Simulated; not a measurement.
A calculation on Si3Ru2 (Pbcn, No. 60) returned equilibrium volume per atom 13.65 Å³/atom, cohesive energy 6.20 eV/atom.

Q: Which level of theory produced these numbers?
A) r²SCAN
B) PBEsol
C) PBE-D3(BJ)
D) r²SCAN+rVV10

A: D, r²SCAN+rVV10

The others give: PBE-D3(BJ) 13.54 Å³/atom, 6.57 eV/atom; PBEsol 13.59 Å³/atom, 6.77 eV/atom; r²SCAN 13.73 Å³/atom, 5.94 eV/atom.

Unless a cell is named, each level is at its own relaxed cell.

Caveats: the relaxation could not lower the start's symmetry, so the cell can be a saddle point above a distorted one (PBE-D3(BJ), PBEsol, r²SCAN, r²SCAN+rVV10). The program's density-functional and Hartree–Fock values are scalar-relativistic unless marked +SOC, with PAW data made under PBE.
